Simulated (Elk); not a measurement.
## Converging the k-point mesh at a smearing width of 0.02 eV: Ir (Fm-3m, 1 atom in the cell)

```
Ir
1.0
    0.00000     1.91040     1.91040
    1.91040     0.00000     1.91040
    1.91040     1.91040     0.00000
Ir
1
Cartesian
  0.00000   0.00000   0.00000
```

Method: PBE, all-electron FP-LAPW, Elk's shipped species files, APW+lo basis with extra local orbitals (Elk).

Base settings: xctype = 20; rgkmax = 8; swidth = 0.00367493 Ha; ngridk = 15 15 15; gmaxvr = 14 1/bohr; nxlo = 2; lorbcnd = true; rmtscf = 0.86; lmaxi = 3; maxscl = 100.

In this ladder: swidth = 0.000734986 Ha.

Only quantities that move along the ladder and can be compared are tabulated.

The starting cell has typed, rounded lattice constants, without a prior relaxation at this level. Its lattice was rescaled by up to half a per cent. Spin polarisation is off. Values depend on the basis (sphere radii, cutoffs, local orbitals), which need not be converged.

Steps (ngridk): 5 5 5; 6 6 6; 8 8 8; 9 9 9; 11 11 11; 13 13 13; 16 16 16; 20 20 20; 29 29 29; 35 35 35.

Task: What is the coarsest ngridk that holds the free energy within 2 meV/atom of the last step, with all finer ones?

Result: 29 29 29; the step before is off by 4.6 meV/atom.

```csv
ngridk,free energy less the last step's (meV/atom)
5 5 5,250.39
6 6 6,64.85
8 8 8,76.09
9 9 9,-23.71
11 11 11,28.66
13 13 13,8.44
16 16 16,9.56
20 20 20,-4.60
29 29 29,-0.68
35 35 35,0.00
```
